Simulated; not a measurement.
Take HfC in the rock salt structure (space group Fm-3m, No. 225; relaxed with 0.1 eV smearing) as the base.

```
HfC
1.0
    0.00000     2.32565     2.32565
    2.32565     0.00000     2.32565
    2.32565     2.32565     0.00000
Hf C
1 1
Cartesian
  0.00000   0.00000   0.00000
  2.32565   2.32565   2.32565
```

Cartesian axes are those of the cell as printed.

Level of theory: PBE, PAW, cutoff 420 eV, scalar-relativistic without spin-orbit coupling.

For the base:

The shortest interatomic distance comes out as 232.6 pm.

Modification: uniaxial strain ε_zz = −1.50 %, all other strain components held at zero; the atoms relax in the strained cell.

What does the calculation give for the stress after the change?

The stress (xx, yy, zz, yz, xz, xy; compression positive) is (1.6, 1.6, 8.1, 0.0, 0.0, 0.0) GPa.

What does the calculation give for the shortest interatomic distance after the change?

The shortest interatomic distance shrinks by 3.5 pm (232.6 pm → 229.1 pm).

Stability against distortions was not tested. All final runs are without spin polarisation.
